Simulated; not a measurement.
Substrate model: alpha-Al2O3(0001), fully hydroxylated, (sqrt3 x sqrt3)R30 cell, 3 oxygen layers, lowest OH layer fixed; cell 8.3 x 8.3 Å at 120°; about 4 Å thick over its heavy atoms, 18 atoms held. Computed with PBE-D3(BJ) (plane waves to 420 eV, PAW). k mesh 1 x 1 x 1. The slab states were run without spin polarisation. Results hold for this slab, coverage and mesh. All energies are electronic energies at 0 K, without vibrations. Relaxed states are local minima reached from one prepared geometry each.

Two relaxed structures of one slab, which carries what is left from the surface left by an earlier step (ZrCl4 exchanges a ligand with a surface O-H group and HCl forms), after HCl has left. First:

```
atom     x (Å)  y (Å)  z (Å)
------  ------  -----  -----
O(0)     0.793  1.265  6.220
O(1)    -1.727  2.797  6.249
O(3)    -3.823  4.194  6.269
O(4)     0.882  4.178  6.157
O(5)    -1.575  0.048  6.140
O(6)    -1.600  5.441  6.107
O(7)    -4.008  1.476  6.257
Al(9)   -2.414  1.375  5.250
Al(13)  -2.396  4.177  4.951
O(15)   -0.916  1.373  4.035
O(16)   -3.127  2.676  4.031
O(19)   -0.750  4.227  4.018
H(48)    0.865  0.958  7.138
H(49)   -0.755  2.765  6.387
H(52)    1.228  4.263  7.056
H(53)   -1.520  0.197  7.106
H(54)   -1.665  5.261  7.067
H(55)   -4.664  2.122  5.899
Zr(a0)  -3.377  3.050  7.837
Cl(a1)  -5.492  3.353  8.984
Cl(a3)  -2.413  1.069  8.916
Cl(a4)  -1.973  4.590  9.041
```

Second:

```csv
atom,x (Å),y (Å),z (Å)
O(0),0.796,1.288,6.206
O(1),-1.857,2.793,6.293
O(3),-3.893,4.302,6.293
O(4),0.895,4.192,6.152
O(5),-1.557,0.054,6.163
O(6),-1.587,5.415,6.167
O(7),-4.059,1.424,6.276
Al(9),-2.392,1.405,5.265
Al(13),-2.388,4.147,4.970
O(15),-0.911,1.381,4.036
O(16),-3.144,2.678,4.030
O(19),-0.771,4.227,4.003
H(48),0.946,0.956,7.108
H(49),-1.935,1.785,9.798
H(52),0.461,3.340,6.333
H(53),-1.322,0.253,7.080
H(54),-1.498,5.103,7.085
H(55),-4.816,2.015,5.996
Zr(a0),-3.353,3.043,7.610
Cl(a1),-5.481,3.323,8.934
Cl(a3),-2.603,0.772,9.287
Cl(a4),-1.833,4.071,9.249
```

Task: Which bonds form, break or change markedly between them, and what is the energy change?

Result: 
| pair | first (Å) | second (Å) | change |
|---|---|---|---|
| O(1)-H(49) | 0.98 | 3.65 | breaks |
| O(1)-Zr(a0) | 2.30 | 2.01 | tightens |
| H(49)-Cl(a3) | 3.47 | 1.32 | forms |
| Zr(a0)-Cl(a3) | 2.45 | 2.92 | loosens but stays in contact |
Energy change +1.43 eV.
